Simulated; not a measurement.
**Cohesive energy of SnCl (P6₃mc, No. 186, 4 atoms in the cell; start mp-978928) at several levels of theory**

No measured value is used here.

```csv
level (code),value (eV/atom),cell (Å³/atom)
LDA,3.57,23.76
PBE,2.85,27.11
PBE-D3(BJ),3.13,25.34
r²SCAN,2.87,26.78
r²SCAN+rVV10,3.06,25.73
```

Free atoms are spin-polarised, in the lowest state found; at levels without +SOC their spin–orbit coupling is left out.  Density-functional levels without +SOC have no spin–orbit coupling, which shifts binding energies of heavy elements. LDA, PBE, PBE-D3(BJ), r²SCAN, r²SCAN+rVV10: the relaxation could not lower the start's symmetry, so the cell can be a saddle point above a distorted one. Each level is taken at its own relaxed cell. At PBE-D3(BJ) an interatomic distance lies near a switch of the dispersion term, which can move the cell. Cutoffs differ between the levels. The program's density-functional and Hartree–Fock values are scalar-relativistic unless marked +SOC, with PAW data made under PBE.

A start named mp-… is a Materials Project structure, which need not be a measured phase.

The program is an electronic-structure code.
